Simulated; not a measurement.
The reference is CeO₂ in the fluorite structure (space group Fm-3m, No. 225; a = 5.4645 Å). Axes: x, y, z lie along the cube axes.

(Cell as relaxed with PBE.)

Levels (PAW, earlier PAW set): PBE (420 eV, scalar-relativistic without spin-orbit coupling); r2SCAN (500 eV, without spin-orbit coupling).

Each level relaxes its own structure.

| base | PBE | r2SCAN |
|---|---|---|
| volume per atom | 13.60 Å³ | 13.40 Å³ |
| lattice parameter a | 10.326 bohr | 10.276 bohr |
| band gap | 1.87 eV | 2.16 eV |

It is then changed as follows: a free-standing slab of 4 layers (12 atoms, 3 a layer) is cut normal to [111], with 15 Å of vacuum and the in-plane cell held at bulk.

```json
[
 {"quantity": "excess energy per area of both faces (slab less bulk energy over the cell's area: twice a surface energy)", "PBE": "1.34 J/m²", "r2SCAN": "[?]"},
 {"quantity": "band gap", "PBE": "1.82 eV", "r2SCAN": "[?]"},
 {"quantity": "smallest direct gap", "PBE": "1.88 eV", "r2SCAN": "[?]"},
 {"quantity": "shift of the gap caused by the change", "PBE": "-0.05 eV", "r2SCAN": "[?]"}
]
```

**Question.** Given the PBE results, estimate those of r2SCAN.

**Answer.** 
- excess energy per area of both faces (slab less bulk energy over the cell's area: twice a surface energy), r2SCAN: 1.72 J/m²
- band gap, r2SCAN: 2.12 eV
- smallest direct gap, r2SCAN: 2.17 eV
- shift of the gap caused by the change, r2SCAN: -0.04 eV

PBE's excess energy per area of both faces lies 0.38 J/m² below r2SCAN's; PBE's band gap lies 0.293 eV below r2SCAN's; PBE's smallest direct gap lies 0.29 eV below r2SCAN's. Neither level is exact; r2SCAN is the comparison here, not a measurement.

The excess energy carries the mismatch between the slab's and the bulk's meshes. No phonon test of stability was made. Starting moments died away, wholly or in part, for the base; another magnetic solution may exist. All final runs are without spin polarisation.
